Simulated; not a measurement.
Worked example: self-consistent single point of a (110) slab of GeTe (cut from a parent of space group no. 160; 10 atoms in the cell) in the unnamed code.

Method: PBE (plane waves, PAW; the unnamed code).

The change in words: vacuum of 4 angstrom (first run: 14 Å). Reference geometry:
```
GeTe
1.0
    6.09541     0.00000     0.00000
   -5.79225     4.40557     0.00000
    0.00000     0.00000    22.40310
Ge Te
5 5
Direct
  0.97669   0.73446   0.31246
  0.97669   0.23446   0.40623
  0.97669   0.73446   0.50000
  0.97669   0.23446   0.59377
  0.97669   0.73446   0.68754
  0.58633   0.80755   0.31246
  0.58633   0.30755   0.40623
  0.58633   0.80755   0.50000
  0.58633   0.30755   0.59377
  0.58633   0.80755   0.68754
```

Reference input (self-consistent single point, DFT, PBE, plane waves, default PAW files): basis.ecutwfc = 420 eV; kpoints.mp_grid.grid = 3 3 1; hamiltonian.xc = pbe; hamiltonian.pseudopotentials = {kind: paw} (the program's default PAW files); scf.occupations.method = fermi_dirac; scf.occupations.width = 0.05 eV. This run's input differs from it in these lines:

Unnamed-code input:
```diff
@@ -4,14 +4,14 @@
     - [-5.792254, 4.405568, 0.000000]
-    - [0.000000, 0.000000, 22.403098]
+    - [0.000000, 0.000000, 12.403088]
   atoms:
-    - { symbol: Ge, position: [0.976690, 0.734460, 0.312457] }
-    - { symbol: Ge, position: [0.976690, 0.234460, 0.406230] }
-    - { symbol: Ge, position: [0.976690, 0.734460, 0.500002] }
-    - { symbol: Ge, position: [0.976690, 0.234460, 0.593770] }
-    - { symbol: Ge, position: [0.976690, 0.734460, 0.687543] }
-    - { symbol: Te, position: [0.586331, 0.807554, 0.312457] }
-    - { symbol: Te, position: [0.586331, 0.307554, 0.406230] }
-    - { symbol: Te, position: [0.586331, 0.807554, 0.500002] }
-    - { symbol: Te, position: [0.586331, 0.307554, 0.593770] }
-    - { symbol: Te, position: [0.586331, 0.807554, 0.687543] }
+    - { symbol: Ge, position: [0.976690, 0.734460, 0.161250] }
+    - { symbol: Ge, position: [0.976690, 0.234460, 0.330628] }
+    - { symbol: Ge, position: [0.976690, 0.734460, 0.500004] }
+    - { symbol: Ge, position: [0.976690, 0.234460, 0.669372] }
+    - { symbol: Ge, position: [0.976690, 0.734460, 0.838750] }
+    - { symbol: Te, position: [0.586331, 0.807554, 0.161250] }
+    - { symbol: Te, position: [0.586331, 0.307554, 0.330628] }
+    - { symbol: Te, position: [0.586331, 0.807554, 0.500004] }
+    - { symbol: Te, position: [0.586331, 0.307554, 0.669372] }
+    - { symbol: Te, position: [0.586331, 0.807554, 0.838750] }
 basis:
```

Output (repeated stretches shortened):

```
SCF iter   1: F=—  HF=-56374.111446 eV  |F-HF|=—  |Δ(HF+E_count)|=         —  Δρ=3.40e-3  dr2=1.41e-1  ethr=1.77e-3  ⟨swp⟩=6.2  Hψ=1670  notcnv=0  defer=3
all-band conjugate gradients solve this SCF's bands
preconditioner: auto → Resta (q_TF=auto, 2.389 Å⁻¹)
SCF iter   2: F=—  HF=-56374.082646 eV  |F-HF|=—  |Δ(HF+E_count)|=   2.88e-2  Δρ=1.62e-3  dr2=2.34e-2  ethr=9.41e-5  ⟨swp⟩=2.2  Hψ=681  notcnv=0  defer=27
   [... lines left out ...]
SCF iter   6: F=—  HF=-56374.079447 eV  |F-HF|=—  |Δ(HF+E_count)|=   1.12e-4  Δρ=5.85e-5  dr2=2.45e-5  ethr=8.47e-8  ⟨swp⟩=2.0  Hψ=675  notcnv=0  defer=27
SCF iter   7: F=—  HF=-56374.079465 eV  |F-HF|=—  |Δ(HF+E_count)|=   1.72e-5  Δρ=2.69e-5  dr2=4.47e-6  ethr=1.63e-8  ⟨swp⟩=2.0  Hψ=687  notcnv=0  defer=27
SCF iter   8: F=—  HF=-56374.079473 eV  |F-HF|=—  |Δ(HF+E_count)|=   8.69e-6  Δρ=9.58e-6  dr2=5.13e-7  ethr=2.98e-9  ⟨swp⟩=2.0  Hψ=675  notcnv=0  defer=27
SCF iter   9: F=-56374.079475 eV  HF=-56374.079475 eV  |F-HF|=1.41e-7  |Δ(HF+E_count)|=   1.84e-6  Δρ=3.63e-6  dr2=6.68e-8  ethr=6.67e-11  ⟨swp⟩=11.6  Hψ=2127  notcnv=0
SCF 1 converged in 9 iterations: F = -56374.079475 eV  dr2 = 6.68e-8
Free energy (F): -56374.079475 eV
Internal energy: -56374.077490 eV  (E = F + TS)
E sigma→0 (E₀):  -56374.078483 eV
Entropy (-TS):   -0.001985 eV (-0.199 meV/atom)
Fermi energy:    6.633979 eV
--- Forces (eV/Å), atoms counted from 1 ---
  atom   1  Ge    -0.51257789     0.35091195     0.36946965
  atom   2  Ge     0.38778429     0.28034138    -0.60984337
  atom   3  Ge    -0.30493862     0.40094285     0.00000000
  atom   4  Ge     0.38778429     0.28034138     0.60984337
  atom   5  Ge    -0.51257789     0.35091195    -0.36946965
  atom   6  Te     0.40515151    -0.13507019     0.33619553
  atom   7  Te    -0.25261881    -0.43362306    -0.31407686
  atom   8  Te     0.24943359    -0.52612484     0.00000000
  atom   9  Te    -0.25261881    -0.43362306     0.31407686
  atom  10  Te     0.40515151    -0.13507019    -0.33619553
--- Stress (GPa, compression-positive) ---
       -2.485782       0.192110       0.000000
        0.192110      -0.934865       0.000000
        0.000000       0.000000      -0.524779
  P = ⅓ Tr σ = -1.3151 GPa (-13.151 kbar)
  The stress holds the Pulay correction. Without it, at fixed plane waves, as pw.x and ABINIT print it: P = -1.3363 GPa
```

The run converged in 9 iterations. Against the reference run the free energy goes up by 3.1 meV/atom, the largest force stays at 0.775 eV/Å and the gap on the mesh goes from 0.569 to 0.529 eV.

The starting cell comes from a database of computed structures (which also holds hypothetical and non-ambient phases and stackings), without a prior relaxation at this level. The slab is cut from that crystal, and its faces are unrelaxed. Its lattice was rescaled by up to half a per cent. Spin-orbit coupling is off. Spin polarisation is off, though cut faces can carry moments; a gap of a slab can lie between surface states.
